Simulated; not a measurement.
# Si (diamond structure), cut as disc in (001) centred on a tetrahedral void, 68 Si atoms under an ending of 60 H atoms, 1.39 nm across, dimers on {100} faces

All values below come from PBE (plane waves to 420 eV, PAW).

k-points: zone centre alone; occupations: Fermi-Dirac, 0.020 eV; spin polarisation not allowed. Scalar-relativistic, no spin-orbit coupling.

Levels round the gap, from the highest filled one. The participation number counts the atoms that a level spreads over, the last column its weight on the outer atoms and the ending.

```
level              E (eV)  participation number  weight
-----------------  ------  --------------------  ------
filled, level 159   -0.53                    59    0.62
filled, level 160   -0.44                    58    0.62
filled, level 161   -0.44                    56    0.59
filled, level 162   -0.40                    58    0.61
filled, level 163   -0.29                    51    0.48
filled, level 164   -0.25                    34    0.40
filled, level 165   -0.09                    28    0.38
filled, level 166    0.00                    38    0.39
empty, level 167     2.36                    57    0.58
empty, level 168     2.62                    50    0.56
empty, level 169     2.77                    58    0.63
empty, level 170     2.79                    56    0.62
empty, level 171     2.88                    69    0.56
empty, level 172     2.91                    69    0.59
empty, level 173     2.94                    67    0.59
empty, level 174     3.02                    69    0.64
```
